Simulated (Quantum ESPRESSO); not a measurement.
# Quantum ESPRESSO run on Nb₃Sn (Pm-3n, 8 atoms in the cell): self-consistent single point

Computed with PBE, PseudoDojo standard norm-conserving (PBE) pseudopotentials (plane waves; Quantum ESPRESSO).

This input was run:

```fortran
&CONTROL
 calculation = 'scf'
 prefix = 'scf'
 outdir = './out'
 pseudo_dir = './'
 tprnfor = .true.
 tstress = .true.
/
&SYSTEM
 ibrav = 0
 nat = 8
 ntyp = 2
 ecutwfc = 85
 occupations = 'smearing'
 smearing = 'fermi-dirac'
 degauss = 0.0073499
/
&ELECTRONS
 conv_thr = 1.0d-9
 mixing_beta = 0.3
/
ATOMIC_SPECIES
Nb    92.9064  Nb.upf
Sn   118.7100  Sn.upf
CELL_PARAMETERS {angstrom}
   5.3043270000     0.0000000000     0.0000000000
   0.0000000000     5.3043270000     0.0000000000
   0.0000000000     0.0000000000     5.3043270000
ATOMIC_POSITIONS {bohr}
Nb    2.5059313264    0.0000000000    5.0118626527
Nb    7.5177939791    0.0000000000    5.0118626527
Nb    5.0118626527    7.5177939791    0.0000000000
Nb    5.0118626527    2.5059313264    0.0000000000
Nb    0.0000000000    5.0118626527    7.5177939791
Nb    0.0000000000    5.0118626527    2.5059313264
Sn    0.0000000000    0.0000000000    0.0000000000
Sn    5.0118626527    5.0118626527    5.0118626527
K_POINTS {automatic}
5 5 5  0 0 0
```

Output (repeated stretches shortened):

```
     Message from routine setup:
     using ibrav=0 with symmetry is DISCOURAGED, use correct ibrav instead
     G-vector sticks info
     --------------------
     sticks:   dense  smooth     PW     G-vecs:    dense   smooth      PW
     Sum        2725    2725    749               106431   106431   15419

     bravais-lattice index     =            0
     lattice parameter (alat)  =      10.0237  a.u.
     unit-cell volume          =    1007.1345 (a.u.)^3
     number of atoms/cell      =            8
     number of atomic types    =            2
     number of electrons       =       106.00
     number of Kohn-Sham states=           64
     kinetic-energy cutoff     =      85.0000  Ry
     charge density cutoff     =     340.0000  Ry
     scf convergence threshold =      1.0E-09
     mixing beta               =       0.3000
     number of iterations used =            8  plain     mixing
     Exchange-correlation= PBE
                           (   1   4   3   4   0   0   0)

     crystal axes: (cart. coord. in units of alat)
               a(1) = (   1.000000   0.000000   0.000000 )
               a(2) = (   0.000000   1.000000   0.000000 )
               a(3) = (   0.000000   0.000000   1.000000 )

     reciprocal axes: (cart. coord. in units 2 pi/alat)
               b(1) = (  1.000000  0.000000  0.000000 )
               b(2) = (  0.000000  1.000000  0.000000 )
               b(3) = (  0.000000  0.000000  1.000000 )

     ./Nb.upf
     Pseudo is Norm-conserving + core correction, Zval = 13.0
     Using radial grid of 1680 points,  6 beta functions with:

     ./Sn.upf
     Pseudo is Norm-conserving + core correction, Zval = 14.0
     Using radial grid of 1640 points,  8 beta functions with:

     atomic species   valence    mass     pseudopotential
     Nb               13.00    92.90640     Nb( 1.00)
     Sn               14.00   118.71000     Sn( 1.00)

     48 Sym. Ops., with inversion, found (24 have fractional translation)

   Cartesian axes

     site n.     atom                  positions (alat units)
         1        Nb     tau(   1) = (   0.2500000   0.0000000   0.5000000  )
         2        Nb     tau(   2) = (   0.7500000   0.0000000   0.5000000  )
         3        Nb     tau(   3) = (   0.5000000   0.7500000   0.0000000  )
         4        Nb     tau(   4) = (   0.5000000   0.2500000   0.0000000  )
         5        Nb     tau(   5) = (   0.0000000   0.5000000   0.7500000  )
         6        Nb     tau(   6) = (   0.0000000   0.5000000   0.2500000  )
         7        Sn     tau(   7) = (   0.0000000   0.0000000   0.0000000  )
         8        Sn     tau(   8) = (   0.5000000   0.5000000   0.5000000  )

     number of k points=    10  Fermi-Dirac smearing, width (Ry)=  0.0073
                       cart. coord. in units 2pi/alat
        k(    1) = (   0.0000000   0.0000000   0.0000000), wk =   0.0160000
        k(    2) = (   0.0000000   0.0000000   0.2000000), wk =   0.0960000
        k(    3) = (   0.0000000   0.0000000   0.4000000), wk =   0.0960000
   [... 7 lines left out ...]

     Dense  grid:   106431 G-vectors     FFT dimensions: (  60,  60,  60)

     Initial potential from superposition of free atoms

     starting charge     105.9830, renormalised to     106.0000

     Self-consistent Calculation

     iteration #  1     ecut=    85.00 Ry     beta= 0.30
     Davidson diagonalization with overlap
     ethr =  1.00E-02,  avg # of iterations =  2.2

     Threshold (ethr) on eigenvalues was too large:
     Diagonalizing with lowered threshold

     Davidson diagonalization with overlap
     ethr =  4.82E-04,  avg # of iterations =  5.9

     total energy              =   -1062.90795782 Ry
     estimated scf accuracy    <       0.60435222 Ry

     iteration #  2     ecut=    85.00 Ry     beta= 0.30
     Davidson diagonalization with overlap
     ethr =  5.70E-04,  avg # of iterations =  1.9

     total energy              =   -1062.86204363 Ry
     estimated scf accuracy    <       0.16465776 Ry

     iteration #  3     ecut=    85.00 Ry     beta= 0.30
     Davidson diagonalization with overlap
     ethr =  1.55E-04,  avg # of iterations =  3.4

     total energy              =   -1062.89177890 Ry
     estimated scf accuracy    <       0.01398139 Ry

   [... 7 blocks of this kind left out ...]

     iteration # 11     ecut=    85.00 Ry     beta= 0.30
     Davidson diagonalization with overlap
     ethr =  5.36E-11,  avg # of iterations =  4.1

     total energy              =   -1062.89528285 Ry
     estimated scf accuracy    <       0.00000003 Ry

     iteration # 12     ecut=    85.00 Ry     beta= 0.30
     Davidson diagonalization with overlap
     ethr =  2.41E-11,  avg # of iterations =  3.3

     End of self-consistent calculation

          k = 0.0000 0.0000 0.0000 ( 13301 PWs)   bands (ev):

   -37.2673 -37.1981 -37.1981 -36.9847 -36.9847 -36.9847 -14.1614 -14.1614
   -14.0181 -13.4821 -13.4821 -13.4821 -13.1383 -13.1383 -13.1383 -13.1186
   -13.1186 -13.1186 -13.0287 -13.0287 -13.0287 -12.4286 -12.4286 -12.4286
    -3.5854  -3.5854  -3.5716  -3.5716  -3.5483  -3.5483  -3.5483  -3.5451
    -3.5451  -3.5451   8.0737   9.5827  13.7352  13.7352  13.7352  14.1049
    14.1049  14.1049  14.5295  14.5295  15.0301  15.4759  15.4759  15.4759
    15.9473  16.7602  16.7602  16.7602  17.2457  17.2457  19.6600  19.6600
    19.6600  19.7081  20.7194  20.7195  20.8812  20.8812  21.0415  21.0415

          k = 0.0000 0.0000 0.2000 ( 13353 PWs)   bands (ev):

   -37.2567 -37.2031 -37.1824 -37.0073 -36.9847 -36.9847 -14.1556 -14.1097
   -13.9357 -13.4783 -13.4783 -13.4433 -13.1760 -13.1760 -13.1522 -13.1280
   -13.0731 -13.0731 -13.0395 -13.0395 -13.0393 -12.6032 -12.4291 -12.4291
    -3.5848  -3.5822  -3.5733  -3.5713  -3.5517  -3.5517  -3.5482  -3.5460
    -3.5460  -3.5456   8.2884   9.5177  13.4905  13.7467  13.8106  13.8106
    14.2220  14.2220  14.4906  15.0888  15.3039  15.3694  15.4688  15.4688
    16.0563  16.7317  16.8092  16.8092  17.3083  17.3216  19.2494  19.5295
    19.5295  20.1639  20.3094  20.4263  20.6067  20.6995  20.6996  20.9648

   [... 8 blocks of this kind left out ...]

     the Fermi energy is    17.3144 ev

!    total energy              =   -1062.89528285 Ry
     estimated scf accuracy    <          1.2E-10 Ry
     smearing contrib. (-TS)   =      -0.02502232 Ry
     internal energy E=F+TS    =   -1062.87026053 Ry

     The total energy is F=E-TS. E is the sum of the following terms:
     one-electron contribution =    -156.37184583 Ry
     hartree contribution      =     146.93640068 Ry
     xc contribution           =    -245.43950902 Ry
     ewald contribution        =    -807.99530636 Ry

     convergence has been achieved in  12 iterations

     Forces acting on atoms (cartesian axes, Ry/au):

     atom    1 type  1   force =    -0.00000000    0.00000000    0.00000000
   [... zero for the other atoms too ...]

     Total force =     0.000000     Total SCF correction =     0.000000

          total   stress  (Ry/bohr**3)                   (kbar)     P=       16.99
   0.00011549   0.00000000   0.00000000           16.99        0.00        0.00
   0.00000000   0.00011549   0.00000000            0.00       16.99        0.00
   0.00000000   0.00000000   0.00011549            0.00        0.00       16.99

   JOB DONE.
```

The run converged in 12 iterations.

The starting cell comes from a database of computed structures (which also holds hypothetical and non-ambient phases and stackings), without a prior relaxation at this level. Its lattice was rescaled by a random factor within 2.5 % of one. Spin polarisation is off.

Cost on one core of a shared machine: roughly 2 min.
